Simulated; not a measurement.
Mg_Zr+V_O (monoclinic ZrO2 host)

Computed with PBE, PAW (plane waves to 420 eV). The supercell holds 96 host sites (2×2×2 repeats of the unit cell), with a 2×2×2 shifted k-point sampling for the final energies. Sites at the start: the Zr site; O(1,3-fold) 2.06 Å away. Charged cells carry a point-charge image correction with potential alignment at far atoms. Dielectric constants: PBE linear response of the host. These values are not converged in cell size to better than tenths of an eV.  Spin–orbit coupling is left out. Each state is the lowest found from its start.

Formation energies E_f are given with the Fermi level at the valence-band maximum. Chemical conditions: O-rich (Δμ(O) = 0.00 eV, Δμ(Zr) = -10.26 eV, Δμ(Mg) = -5.37 eV, bounded by rock-salt MgO; only phases computed here count, gases as isolated molecules at 0 K); Zr-rich (Δμ(O) = -5.13 eV, Δμ(Zr) = 0.00 eV, Δμ(Mg) = -0.24 eV, bounded by rock-salt MgO; only phases computed here count, gases as isolated molecules at 0 K). Reference phases: Mg: hcp Mg, O: O2 molecule in a box, Zr: hcp Zr.

```tsv
charge	moment (μB)	point group	largest move off a lattice site (Å)	image correction with alignment (eV)	E_f, O-rich (eV)	E_f, Zr-rich (eV)
+2†	not spin-polarised	–	0.28	-0.41	–	–
+1*	1.0	C1	0.28	–	–	–
0	not spin-polarised	C1	0.29	0.00	1.62	1.62
```

* At this level the carrier isn't localised at the defect: at charge +1 holes occupy the valence band. Such a state is shallow or no state of the defect, and this cell gives it no level.

† Not settled in this cell, so no level is given: charge +2: a level filled in part, carriers not clearly localised, level within 0.1 eV of a band edge or past it.

Point groups are those of the whole cell at tolerances of 0.03 and 0.1 Å ("near" where only the looser one holds); none is given for unsettled states.

Flagged in the runs: a host whose relaxation on this sampling wasn't shown to rest, a strain field that reaches the edge of the cell.

All states together cost very roughly 3 core-hours.
